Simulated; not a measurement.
**HfO2: response to strain and stress**

Base system: HfO2 in the fluorite structure (space group Fm-3m, No. 225; a = 5.058 Å). Axes: x, y, z lie along the cube axes.

Strains are applied to the cell and any free atomic positions relax; under stress the whole cell relaxes.

Computed with r2SCAN, without spin-orbit coupling.

Candidates:
(a) uniaxial stress, 2 GPa tension along x
(b) uniaxial strain ε_zz = −1.43 %
(c) strain tensor (xx, yy, zz, yz, xz, xy) = (+1.28, −0.32, +0.49, +0.39, −1.09, +1.29) %
(d) uniaxial strain ε_yy = +0.79 %

For the base:

The band gap is 4.30 eV.

Order them by band gap, lowest first.

(c) strain tensor (xx, yy, zz, yz, xz, xy) = (+1.28, −0.32, +0.49, +0.39, −1.09, +1.29) % (4.17 eV), (b) uniaxial strain ε_zz = −1.43 % (4.23 eV), (d) uniaxial strain ε_yy = +0.79 % (4.25 eV), (a) uniaxial stress, 2 GPa tension along x (4.28 eV)

Spin-orbit coupling, missing from the scalar runs, can matter with Hf. Stability under load was not tested beyond the relaxation. This is not the structure that HfO2 has at room temperature and ambient pressure.
